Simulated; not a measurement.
ZrN: biaxial strain −3.00 %, plane normal [110], relaxed out of plane

Start from ZrN in the rock salt structure (space group Fm-3m, No. 225; a = 4.5956 Å; relaxed with 0.1 eV smearing). Axes: x, y, z lie along the cube axes.

Modification: biaxial strain −3.00 %, plane normal [110], relaxed out of plane (Cartesian); in-plane vectors clamped, the third vector and the atoms free.

Method: PBE/PAW, no spin-orbit coupling, earlier PAW set. Settings: 22×22×22 k-points, 0.1 eV Fermi–Dirac smearing.

```json
[
 {"quantity": "volume per atom", "base": "12.13 Å³", "changed": "11.67 Å³", "shift": "-0.46 Å³"},
 {"quantity": "space group", "base": "Fm-3m (No. 225)", "changed": "Immm (No. 71)", "shift": "–"},
 {"quantity": "shortest interatomic distance", "base": "2.298 Å", "changed": "2.229 Å", "shift": "-0.069 Å"},
 {"quantity": "energy relative to the base (free energy F)", "base": "0 meV/atom", "changed": "+35 meV/atom", "shift": "+35 meV/atom"},
 {"quantity": "pressure (mean of the normal stresses, compression positive)", "base": "0.0 GPa", "changed": "10.9 GPa", "shift": "+10.85 GPa"},
 {"quantity": "band gap", "base": "zero", "changed": "zero", "shift": "–"},
 {"quantity": "out-of-plane strain", "base": "–", "changed": "+2.26 %", "shift": "–"},
 {"quantity": "ratio −ε⊥/ε∥", "base": "–", "changed": "0.75", "shift": "–"},
 {"quantity": "mean in-plane stress (compression positive)", "base": "–", "changed": "+16.3 GPa", "shift": "–"}
]
```

Final structure (turned so that z lies along the plane normal):

```
CELL_PARAMETERS angstrom
      3.15207     0.00000     0.00000
      0.00000     4.45770     0.00000
      1.57604     2.22885     1.66147
ATOMIC_POSITIONS crystal
  N  0.00000 0.00000 0.00000
  Zr 0.00000 0.50000 0.00000
```

Stability against distortions was not tested. The final runs are not spin-polarised. An odd electron count without spin: ZrN.
